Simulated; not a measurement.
Base system: Ni₃Sn₂S₂ (space group R-3m, No. 166; a = 5.424 Å, c = 13.031 Å (hexagonal axes); non-magnetic).

Level of theory: PBEsol (plane waves to 420 eV, PAW, no spin-orbit coupling).

Base values:

| Item | Value |
|---|---|
| Lattice parameter a | 5.424 Å |
| Magnetic state | non-magnetic |
| Largest site moment | 0.00 μB |

Perturbation: every Sn is replaced by Fe, then cell and atoms are relaxed.

Q: How does this affect the lattice parameter a?

A: The lattice parameter a shrinks by 0.302 Å to 5.122 Å.

Q: Predict the new magnetic state.

A: The magnetic state changes from non-magnetic to ferromagnetic.

Q: What happens to the largest site moment?

A: The largest site moment goes from zero to 3.14 μB.

Other magnetic orders, which the real material may have, were not ruled out. Whether these cells are dynamically stable was not tested. As relaxed here, Fe2Ni3S2 is a hypothetical phase, not in the database extracts checked. Seeded moments were not kept for the base. Spin-polarised in the final run: Fe2Ni3S2; the other runs are not.

The program is a quantum-chemistry and plane-wave code.
